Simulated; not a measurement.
KNbO3 under load (space group Pm-3m), PBEsol with spin-orbit coupling, rigid bands. Condition of this run: hydrostatic pressure 10 GPa (the target of the relaxation). Band gap 1.58 eV, N_c = 2.57e19 cm⁻³ and N_v = 3.92e20 cm⁻³ at 300 K, conductivity masses of 0.443 mₑ (electrons) and 1.92 mₑ (holes). Take k_BT = 0.02585 eV.

Q: Find the intrinsic carrier density and the intrinsic Fermi level.

A: n_i = √(N_c N_v) exp(−E_g/2k_BT) = 1.00e20 × exp(−30.56) = 5.4e6 cm⁻³. The level lies (k_BT/2) ln(N_v/N_c) = 35 meV from mid-gap (positive towards the conduction band). Each 0.1 eV added to the gap lowers n_i by a factor of 6.9.

Q: What built-in voltage has an abrupt junction with N_A = 1e17 and N_D = 1e17 cm⁻³, all dopants ionised?

A: V_bi = E_g/e − (k_BT/e) ln(N_c N_v/(N_A N_D)) = 1.58 − 0.02585 × 13.82 = 1.22 V, for the computed gap.

Q: What thermal injection velocity √(2k_BT/πm) limits a ballistic channel?

A: 8.08e6 cm/s for electrons and 3.88e6 cm/s for holes, a ratio of √(m_h/m_e) = 2.08, for dilute carriers.

Rigid bands with the computed gap; masses take one relaxation time for all states.

KNbO3 under load (space group Pm-3m): a high-temperature phase held by its symmetry.
